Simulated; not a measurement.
A periodic model of amorphous Ta$_{28}$B$_{8}$N$_{14}$: The frame is taken from the quench, at a set temperature of 300 K (mean kinetic temperature of the stretch 356 K), run with the CHGNet potential and a short-range wall. N atoms were pushed apart under 1.9 Å during the dynamics, to hinder bonds among them. The volume is set by the preparation, not predicted. It is a model cell: composition and starting density were chosen by hand, and all elements were melted together. Formal charges leave 122 electrons over. Levels lie close to the Fermi energy in this frame, and no moments were tried. The stretch lasted under a few ps.

```yaml
crystal:
  lattice:
    - [8.54345, 0.00000, 0.00000]
    - [0.00000, 8.54345, 0.00000]
    - [0.00000, 0.00000, 8.54345]
  atoms:
    - { symbol: Ta, position: [0.37217, 0.76587, 0.65765] }
    - { symbol: Ta, position: [0.98567, 0.21491, 0.00605] }
    - { symbol: Ta, position: [0.25749, 0.12702, 0.49834] }
    - { symbol: Ta, position: [0.20858, 0.76036, 0.99931] }
    - { symbol: Ta, position: [0.73459, 0.86951, 0.45324] }
    - { symbol: Ta, position: [0.32483, 0.34409, 0.25331] }
    - { symbol: Ta, position: [0.40796, 0.87778, 0.31892] }
    - { symbol: Ta, position: [0.70469, 0.37697, 0.08484] }
    - { symbol: Ta, position: [0.74326, 0.60232, 0.62276] }
    - { symbol: Ta, position: [0.37615, 0.45791, 0.60590] }
    - { symbol: Ta, position: [0.95677, 0.04194, 0.56077] }
    - { symbol: Ta, position: [0.96696, 0.29288, 0.33383] }
    - { symbol: Ta, position: [0.05795, 0.36489, 0.70792] }
    - { symbol: Ta, position: [0.55814, 0.56755, 0.34461] }
    - { symbol: Ta, position: [0.19213, 0.63658, 0.36032] }
    - { symbol: Ta, position: [0.85323, 0.59796, 0.92840] }
    - { symbol: Ta, position: [0.61127, 0.22073, 0.42337] }
    - { symbol: Ta, position: [0.05015, 0.97168, 0.23165] }
    - { symbol: Ta, position: [0.41273, 0.36839, 0.89383] }
    - { symbol: Ta, position: [0.47488, 0.07968, 0.74296] }
    - { symbol: Ta, position: [0.73035, 0.26983, 0.75629] }
    - { symbol: Ta, position: [0.88336, 0.61246, 0.26104] }
    - { symbol: Ta, position: [0.69300, 0.04204, 0.14067] }
    - { symbol: Ta, position: [0.53651, 0.70552, 0.96587] }
    - { symbol: Ta, position: [0.05541, 0.70122, 0.67334] }
    - { symbol: Ta, position: [0.89421, 0.92671, 0.87679] }
    - { symbol: Ta, position: [0.11764, 0.48678, 0.04150] }
    - { symbol: Ta, position: [0.33651, 0.05494, 0.05202] }
    - { symbol: B, position: [0.64071, 0.78214, 0.21926] }
    - { symbol: B, position: [0.99072, 0.78168, 0.42840] }
    - { symbol: B, position: [0.16595, 0.87595, 0.46956] }
    - { symbol: B, position: [0.15966, 0.37885, 0.46313] }
    - { symbol: B, position: [0.25131, 0.56440, 0.81943] }
    - { symbol: B, position: [0.97330, 0.51657, 0.50496] }
    - { symbol: B, position: [0.78575, 0.80577, 0.08413] }
    - { symbol: B, position: [0.35921, 0.58318, 0.15599] }
    - { symbol: N, position: [0.54933, 0.74228, 0.51588] }
    - { symbol: N, position: [0.84062, 0.82490, 0.67650] }
    - { symbol: N, position: [0.57441, 0.18737, 0.96150] }
    - { symbol: N, position: [0.29941, 0.24872, 0.72002] }
    - { symbol: N, position: [0.22666, 0.27659, 0.04248] }
    - { symbol: N, position: [0.66424, 0.06665, 0.59864] }
    - { symbol: N, position: [0.95398, 0.16207, 0.76320] }
    - { symbol: N, position: [0.64235, 0.50400, 0.85730] }
    - { symbol: N, position: [0.40559, 0.87696, 0.87431] }
    - { symbol: N, position: [0.59533, 0.40347, 0.56698] }
    - { symbol: N, position: [0.84557, 0.07384, 0.34398] }
    - { symbol: N, position: [0.42038, 0.11662, 0.29123] }
    - { symbol: N, position: [0.11476, 0.99485, 0.98797] }
    - { symbol: N, position: [0.75223, 0.40188, 0.31568] }
```

Level of theory: PBE, scalar-relativistic without spin-orbit coupling (plane waves to 420 eV, PAW). Sampling: one k-point at (1/4, 1/4, 1/4); Fermi-Dirac width 0.1 eV; no spin polarisation. One k-point is coarse where levels lie close to the Fermi energy, as here: forces can move by some tenths of an eV/Å on a denser mesh.

What static pressure (without the ions' kinetic part) does the frame have on this sampling and cutoff?

14.23 GPa

Which atoms bear the largest forces, and how large is the r.m.s. force component?

Ta10 (3.73 eV/Å along [-0.66, -0.39, -0.64]), Ta19 (3.60 eV/Å along [-0.14, 0.06, 0.99]), N43 (2.92 eV/Å along [-0.48, -0.58, 0.66]), Ta26 (2.91 eV/Å along [0.56, 0.32, 0.76]), Ta1 (2.78 eV/Å along [-0.34, 0.93, -0.15]), Ta9 (2.73 eV/Å along [-0.23, -0.88, 0.42]), Ta5 (2.67 eV/Å along [-0.08, 0.54, -0.84]), N41 (2.57 eV/Å along [0.78, -0.60, -0.16]). The r.m.s. component is 1.13 eV/Å.
